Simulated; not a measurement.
The parent structure is CdGa$_{2}$Se$_{4}$ (space group I-4, No. 82; a = 5.8681 Å, c = 10.9788 Å). Axes: x, y, z lie along a, b, c of the conventional cell.

Computed with plane-wave PAW DFT at the PBE level (unnamed code 420 eV), no spin-orbit coupling.

Perturbation: tensor shear ε_xz = +0.40 % (engineering shear γ = 0.0080), atoms relaxed at fixed cell.

### Question
What does the calculation give for the stress, energy relative to the base and valley order after the change?

### Answer
The stress (xx, yy, zz, yz, xz, xy; compression positive) amounts to (0.00, -0.01, 0.00, 0.00, -0.21, 0.00) GPa; the energy is nearly the same; the valley order (the lowest conduction-band minima on the path, energy above the VBM, named in the base's zone) amounts to Γ 1.34 eV; X (0, 0, 1/2) 2.06 eV; X (1/2, 1/2, 0) 2.06 eV; M (1/2, 1/2, 1/2) 2.62 eV.

The levels and masses belong to the bands next to the band gap. The cells carry an imposed strain or load. Whether these cells are dynamically stable was not tested.
